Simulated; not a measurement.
Troubleshooting the program: a failed run on Ca₂C (Pn-3m, 6 atoms in the cell). The aim is a self-consistent single point with DFT, PBEsol, plane waves, default PAW files made with PBE.

Cell that was meant: a = 5.6401 Å, b = 5.6401 Å, c = 5.6401 Å, α = 90.00°, β = 90.00°, γ = 90.00°.

Part of the input:

```yaml
  occupations:
    method: methfessel_paxton
    width: 0.2 eV
  max_iter: 2
output:
  forces: true
  eigenvalues: true
```

Output, abridged:

```
SCF iter   1: F=—  HF=-7663.954590 eV  |F-HF|=—  |Δ(HF+E_count)|=         —  Δρ=3.33e-3  dr2=1.85e-2  ethr=1.77e-3  ⟨swp⟩=5.0  Hψ=1264  notcnv=0
all-band conjugate gradients solve this SCF's bands
preconditioner: auto → Resta (q_TF=auto, 2.190 Å⁻¹)
SCF iter   2: F=—  HF=-7663.950788 eV  |F-HF|=—  |Δ(HF+E_count)|=   3.80e-3  S|Δr|=    0.00e0  Δρ=1.76e-3  dr2=5.82e-3  ethr=3.85e-5  ⟨swp⟩=3.8  Hψ=664  notcnv=0
Error: did not converge after 2 iterations: dr2 = 5.82e-3 (threshold 1.00e-7), under the density mixer `msr1`, which `scf.mixing.algorithm: auto` chose by the deck's other keys (type `scf.mixing.algorithm: msr1` to keep it); raise `scf.max_iter`, which need not help a stalled SCF, or adjust the mixing (`scf.mixing`) or, under a smearing, its width (`scf.occupations.width`, in either direction: another width is another result); this SCF holds its density and magnetisation to the symmetry operations that it keeps, and cannot end on a state that breaks one of them: if the state sought breaks one, re-run with `crystal.symmetry.detect: false`, without `crystal.symmetry.time_reversal: [...]
```

**Question.** Find the mistake and give the fix.

**Answer.** The fault is an iteration limit that is too low. The loop is cut before its threshold is met, so whatever is printed at the end is not self-consistent. To fix it, raise the limit, or leave it to the default. The run ended unconverged after 2 iterations.

The sound input it was made from differs as follows (other fixes are possible):
```diff
-  max_iter: 2
```

With that input, the run converged in 7 iterations: free energy E − TS (on the zero of these files) -7663.9498 eV; Fermi level (on the code's own zero) 4.65 eV; pressure -2.62 GPa (DFT, PBEsol, plane waves, default PAW files made with PBE).

On the sound input: the starting cell was generated: these elements placed on a structure prototype, without a prior relaxation; it need not be a known phase or ordering of this composition. The program's pressure includes its estimate of the finite-basis (Pulay) stress. Without a gap this mesh is coarse (it stands for a supercell whose shortest vector is 17 Å).

Keys are those of the program.
